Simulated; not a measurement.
## By hand: reaction energy

Consider the reaction energy. Reaction: Mg (hcp) + 6 Li (bcc) + 4 F2 (gas) → Li6MgF8 (Fm-3m). Negative: the products are lower in energy.

Li6MgF8 (Fm-3m), 60 atoms in the cell, a perfect crystal in its conventional cell; this is a cell from a database of computed structures that this text hasn't matched to a measured one. Conventional cell: a = b = c = 8.287 Å, α = β = γ = 90.00°.

Setting: static, neutral cells (PAW) whose structures rest at the PBE level. The program runs with its default PAW set. Other levels take these structures. The lattices are those relaxed with PBE, so at other levels the solids can be strained, which adds to the spread. A D4 dispersion term was computed beside r2SCAN and is taken off here; LDA was run without one.

Total energies of the cells in eV, at zero smearing width. They compare only within one column; the weights balance every element.

```json
[
 {"cell": "Li6MgF8 (Fm-3m)", "atoms": "60", "weight": "+1", "r2SCAN": "-38643.54446", "LDA": "-37941.72691"},
 {"cell": "Mg (hcp)", "atoms": "2", "weight": "−2", "r2SCAN": "-3852.81142", "LDA": "-3803.18790"},
 {"cell": "Li (bcc)", "atoms": "1", "weight": "−24", "r2SCAN": "-205.13307", "LDA": "-201.63615"},
 {"cell": "F2 (gas)", "atoms": "2", "weight": "−16", "r2SCAN": "-1613.70518", "LDA": "-1581.37095"}
]
```

r2SCAN: (-38643.54446) − 2 × (-3852.81142) − 24 × (-205.13307) − 16 × (-1613.70518) = -195.445 eV; dividing by 4 gives -48.86 eV.

LDA: (-37941.72691) − 2 × (-3803.18790) − 24 × (-201.63615) − 16 × (-1581.37095) = -194.148 eV; dividing by 4 gives -48.54 eV.

What follows from the r2SCAN value: Per mole of the reaction as written, -48.861 eV × 96.485 = -4714.4 kJ.
